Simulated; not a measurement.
**Mg2Si: pressure series**

Consider Mg$_{2}$Si (space group Fm-3m, No. 225; a = 6.338 Å).

Cell and atoms are relaxed at each pressure.

Levels (PAW): r2SCAN (500 eV, spin-orbit coupling left out); HSE06 (420 eV, spin-orbit coupling left out).

Band gaps by level, all at the geometries relaxed with r2SCAN:

```tsv
case	r2SCAN	HSE06
base	0.45 eV	0.56 eV
pressure −2 GPa	0.49 eV	0.60 eV
pressure 2.1 GPa	0.41 eV	0.53 eV
pressure 4.5 GPa	0.37 eV	0.48 eV
pressure 9 GPa	0.29 eV	0.41 eV
pressure 15 GPa	0.20 eV	0.33 eV
pressure 22.5 GPa	0.10 eV	0.23 eV
pressure 30 GPa	zero	0.14 eV
```

Single points use the geometry relaxed with r2SCAN. The hybrid gap comes from the SCF mesh plus the semilocal run's edge points and a few special points and is an upper bound. Load acts through the strain it causes; cell and atoms are relaxed under it. Whether these cells are dynamically stable was not tested. Competing high-pressure phases were not computed. All final runs are without spin polarisation. Gaps under 0.05 eV, about the width of the smearing, are given as zero. A zero or small gap of Mg2Si under pressure 9 GPa, Mg2Si under pressure 15 GPa, Mg2Si under pressure 22.5 GPa and Mg2Si under pressure 30 GPa can be the functional's error rather than a property of the material.
